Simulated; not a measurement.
A 96-atom cell of N on the Si site in 4H silicon carbide, charge 0, off equilibrium (a step of a relaxation). Computed with PBE, PAW (plane waves to 420 eV). 2×2×2 shifted k-points, spin-polarised from a moment of 1 μB. The relaxation began from the geometry relaxed at the charge before, with small random moves. Other starts of this defect can end lower.

```
96
Lattice="9.282 0.000 0.000 0.000 10.718 0.000 0.000 0.000 10.129" Properties=species:S:1:pos:R:3 pbc="T T T"
Si     0.000     0.001     5.031
Si     0.001     0.042    10.134
N     -0.006     1.761     2.461
Si     0.002     3.570     7.579
Si     1.547     0.894     7.578
Si     1.542     2.672     5.020
Si     1.525     2.666    10.129
Si     1.516     4.439     2.535
C     -0.001     0.167     1.931
C      0.001     0.008     6.940
C     -0.001     1.775     4.370
C      0.002     3.575     9.483
C      1.551     0.894     9.482
C      1.454     2.617     1.911
C      1.542     2.674     6.935
C      1.546     4.467     4.432
Si     0.002     5.359     5.063
Si     0.002     5.362    10.122
Si     0.002     7.157     2.531
Si     0.001     8.944     7.596
Si     1.548     6.255     7.596
Si     1.548     8.039     5.062
Si     1.546     8.051    10.128
Si     1.542     9.879     2.538
C      0.002     5.367     1.892
C      0.002     5.361     6.960
C      0.002     7.146     4.434
C      0.002     8.957     9.515
C      1.548     6.260     9.502
C      1.535     8.072     1.897
C      1.547     8.042     6.962
C      1.552     9.825     4.434
Si     3.097    -0.001     5.062
Si     3.098     0.000    10.120
Si     3.070     1.771     2.534
Si     3.089     3.568     7.591
Si     4.643     0.894     7.593
Si     4.642     2.680     5.060
Si     4.643     2.677    10.127
Si     4.643     4.462     2.530
C      3.102    -0.001     1.889
C      3.097    -0.002     6.958
C      3.100     1.783     4.431
C      3.086     3.565     9.508
C      4.642     0.893     9.496
C      4.644     2.677     1.895
C      4.643     2.680     6.961
C      4.643     4.465     4.434
Si     3.094     5.357     5.060
Si     3.090     5.354    10.128
Si     3.083     7.146     2.531
Si     3.097     8.930     7.594
Si     4.643     6.247     7.596
Si     4.643     8.035     5.060
Si     4.644     8.033    10.127
Si     4.642     9.817     2.529
C      3.079     5.340     1.897
C      3.093     5.357     6.962
C      3.094     7.144     4.435
C      3.098     8.932     9.498
C      4.644     6.244     9.503
C      4.644     8.025     1.896
C      4.643     8.034     6.960
C      4.642     9.822     4.433
Si     6.187    -0.002     5.064
Si     6.189     0.000    10.121
Si     6.214     1.768     2.534
Si     6.198     3.567     7.592
Si     7.739     0.894     7.580
Si     7.741     2.672     5.024
Si     7.764     2.663    10.131
Si     7.774     4.434     2.536
C      6.183    -0.003     1.891
C      6.188    -0.001     6.960
C      6.185     1.781     4.433
C      6.203     3.563     9.510
C      7.735     0.894     9.483
C      7.840     2.603     1.918
C      7.744     2.674     6.936
C      7.741     4.465     4.433
Si     6.192     5.356     5.060
Si     6.197     5.354    10.129
Si     6.202     7.143     2.531
Si     6.189     8.930     7.595
Si     7.738     6.255     7.596
Si     7.737     8.039     5.062
Si     7.739     8.050    10.129
Si     7.742     9.876     2.539
C      6.209     5.336     1.898
C      6.193     5.356     6.962
C      6.192     7.143     4.435
C      6.188     8.931     9.499
C      7.739     6.260     9.502
C      7.750     8.069     1.898
C      7.739     8.042     6.963
C      7.732     9.824     4.436
```

Which atoms (counted from 1) feel the largest forces, and how much energy is released by the end of this relaxation?


```json
[
 {"atom": "C11", "Fx": "0.01", "Fy": "0.05", "Fz": "0.35", "size (eV/Å)": "0.36"},
 {"atom": "N3", "Fx": "-0.03", "Fy": "0.01", "Fz": "-0.26", "size (eV/Å)": "0.26"},
 {"atom": "Si1", "Fx": "0.01", "Fy": "0.12", "Fz": "-0.04", "size (eV/Å)": "0.13"},
 {"atom": "Si70", "Fx": "0.10", "Fy": "-0.07", "Fz": "-0.03", "size (eV/Å)": "0.12"},
 {"atom": "Si6", "Fx": "-0.11", "Fy": "-0.06", "Fz": "-0.02", "size (eV/Å)": "0.12"},
 {"atom": "C78", "Fx": "0.08", "Fy": "0.03", "Fz": "-0.03", "size (eV/Å)": "0.09"}
]
```
Relaxation lowers the energy by 0.35 eV.
